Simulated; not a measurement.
Element substitutions in HfSiO4

Take HfSiO4 (space group I4_1/amd, No. 141; a = 6.582 Å, c = 5.971 Å) as the base.

Each row replaces one element on all its sites; cell and atoms are relaxed.

The values are results of r2SCAN/PAW, no spin-orbit coupling, not measurements.

Notes on the quantities. band gap: an upper bound: an edge found on the path is not a true extremum; the base alone.

```json
[
 {"case": "base", "band gap": "6.01 eV", "volume per atom": "10.78 Å³", "c/a ratio": "0.907"},
 {"case": "O → Se", "band gap": "1.10 eV", "volume per atom": "24.57 Å³", "c/a ratio": "0.904"},
 {"case": "Si → Pd", "band gap": "0.13 eV", "volume per atom": "12.35 Å³", "c/a ratio": "1.013"},
 {"case": "Si → S", "band gap": "0.30 eV", "volume per atom": "11.92 Å³", "c/a ratio": "0.972"}
]
```

With Hf present, leaving out spin-orbit coupling can change the band edges. Stability against distortions was not tested. As relaxed here, HfSiSe4, HfPdO4 and HfSO4 are hypothetical phases, not in the database extracts checked. A zero or small gap of HfPdO4 and HfSO4 can be the functional's error rather than a property of the material.
